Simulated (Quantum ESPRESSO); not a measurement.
Output of a Quantum ESPRESSO run (abridged):

```
     Message from routine setup:
     using ibrav=0 with symmetry is DISCOURAGED, use correct ibrav instead
     G-vector sticks info
     --------------------
     sticks:   dense  smooth     PW     G-vecs:    dense   smooth      PW
     Sum         595     595    187                 9841     9841    1687

     bravais-lattice index     =            0
     lattice parameter (alat)  =       7.4407  a.u.
     unit-cell volume          =     291.2853 (a.u.)^3
     number of atoms/cell      =            2
     number of atomic types    =            1
     number of electrons       =         8.00
     number of Kohn-Sham states=            6
     kinetic-energy cutoff     =      40.0000  Ry
     charge density cutoff     =     160.0000  Ry
     scf convergence threshold =      1.0E-10
     mixing beta               =       0.5000
     number of iterations used =            8  plain     mixing
     Exchange-correlation= PBE
                           (   1   4   3   4   0   0   0)

     crystal axes: (cart. coord. in units of alat)
               a(1) = (   0.000000   0.707107   0.707107 )
               a(2) = (   0.707107   0.000000   0.707107 )
               a(3) = (   0.707107   0.707107   0.000000 )

     reciprocal axes: (cart. coord. in units 2 pi/alat)
               b(1) = ( -0.707107  0.707107  0.707107 )
               b(2) = (  0.707107 -0.707107  0.707107 )
               b(3) = (  0.707107  0.707107 -0.707107 )

     ./Si.upf
     Pseudo is Norm-conserving + core correction, Zval =  4.0
     Using radial grid of 1510 points,  6 beta functions with:

     atomic species   valence    mass     pseudopotential
     Si                4.00    28.08500     Si( 1.00)

     48 Sym. Ops., with inversion, found (24 have fractional translation)

   Cartesian axes

     site n.     atom                  positions (alat units)
         1        Si     tau(   1) = (   0.3535534   0.3535534   0.3535534  )
         2        Si     tau(   2) = (   0.0000000   0.0000000   0.0000000  )

     number of k points=    10
                       cart. coord. in units 2pi/alat
        k(    1) = (   0.0000000   0.0000000   0.0000000), wk =   0.0160000
        k(    2) = (   0.1414214   0.1414214  -0.1414214), wk =   0.1280000
        k(    3) = (   0.2828427   0.2828427  -0.2828427), wk =   0.1280000
   [... 7 lines left out ...]

     Dense  grid:     9841 G-vectors     FFT dimensions: (  32,  32,  32)

     Initial potential from superposition of free atoms

     starting charge       7.9988, renormalised to       8.0000

     Self-consistent Calculation

     iteration #  1     ecut=    40.00 Ry     beta= 0.50
     Davidson diagonalization with overlap
     ethr =  1.00E-02,  avg # of iterations =  3.2

     Threshold (ethr) on eigenvalues was too large:
     Diagonalizing with lowered threshold

     Davidson diagonalization with overlap
     ethr =  5.79E-04,  avg # of iterations =  2.2

     total energy              =     -16.91870368 Ry
     estimated scf accuracy    <       0.05101836 Ry

     iteration #  2     ecut=    40.00 Ry     beta= 0.50
     Davidson diagonalization with overlap
     ethr =  6.38E-04,  avg # of iterations =  1.0

     total energy              =     -16.91783524 Ry
     estimated scf accuracy    <       0.00994049 Ry

     iteration #  3     ecut=    40.00 Ry     beta= 0.50
     Davidson diagonalization with overlap
     ethr =  1.24E-04,  avg # of iterations =  3.1

     total energy              =     -16.91833202 Ry
     estimated scf accuracy    <       0.00012409 Ry

   [... 4 blocks of this kind left out ...]

     iteration #  8     ecut=    40.00 Ry     beta= 0.50
     Davidson diagonalization with overlap
     ethr =  1.67E-12,  avg # of iterations =  3.3

     total energy              =     -16.91838188 Ry
     estimated scf accuracy    <          2.2E-10 Ry

     iteration #  9     ecut=    40.00 Ry     beta= 0.50
     Davidson diagonalization with overlap
     ethr =  1.67E-12,  avg # of iterations =  2.0

     End of self-consistent calculation

          k = 0.0000 0.0000 0.0000 (  1243 PWs)   bands (ev):

    -5.9802   5.4864   5.4864   5.4864   7.9918   8.0019

          k = 0.1414 0.1414-0.1414 (  1254 PWs)   bands (ev):

    -5.4962   2.5490   4.9433   4.9433   7.4304   8.7609

   [... 8 blocks of this kind left out ...]

     highest occupied, lowest unoccupied level (ev):     5.4864    6.1811

!    total energy              =     -16.91838188 Ry
     estimated scf accuracy    <          3.1E-13 Ry

     The total energy is the sum of the following terms:
     one-electron contribution =       4.39765757 Ry
     hartree contribution      =       1.17187270 Ry
     xc contribution           =      -6.10638065 Ry
     ewald contribution        =     -16.38153149 Ry

     convergence has been achieved in   9 iterations

     Forces acting on atoms (cartesian axes, Ry/au):

     atom    1 type  1   force =     0.00000000   -0.00000000    0.00000000
     atom    2 type  1   force =    -0.00000000    0.00000000   -0.00000000

     Total force =     0.000000     Total SCF correction =     0.000000

          total   stress  (Ry/bohr**3)                   (kbar)     P=      -41.29
  -0.00028065   0.00000000   0.00000000          -41.29        0.00        0.00
   0.00000000  -0.00028065   0.00000000            0.00      -41.29        0.00
   0.00000000   0.00000000  -0.00028065            0.00        0.00      -41.29

   JOB DONE.
```

Q: Write an input that gives this output.

A: Other spellings and defaults could give the same log, and not every line can be read from it. The input that was run (DFT, PBE, plane waves, PseudoDojo standard norm-conserving (PBE) pseudopotentials):

```fortran
&control
  calculation = 'scf',
  outdir = './tmp',
  pseudo_dir = './',
  tprnfor = .true.,
  tstress = .true.,
/
&system
  ibrav = 0,
  nat = 2,
  ntyp = 1,
  ecutwfc = 40,
  occupations = 'fixed',
  nbnd = 6,
/
&electrons
  conv_thr = 1.0d-10,
  mixing_beta = 0.5,
/
ATOMIC_SPECIES
Si    28.0850  Si.upf
ATOMIC_POSITIONS bohr
Si    2.6306688408    2.6306688408    2.6306688408
Si    0.0000000000    0.0000000000    0.0000000000
K_POINTS automatic
5 5 5  0 0 0
CELL_PARAMETERS angstrom
   0.0000000000     2.7841800000     2.7841800000
   2.7841800000     0.0000000000     2.7841800000
   2.7841800000     2.7841800000     0.0000000000
```

The starting cell comes from a database of computed structures (which also holds hypothetical and non-ambient phases and stackings), without a prior relaxation at this level. Its lattice was rescaled by a random factor within 2.5 % of one. With a pressure of about -4 GPa the cell is away from its equilibrium volume at this level.
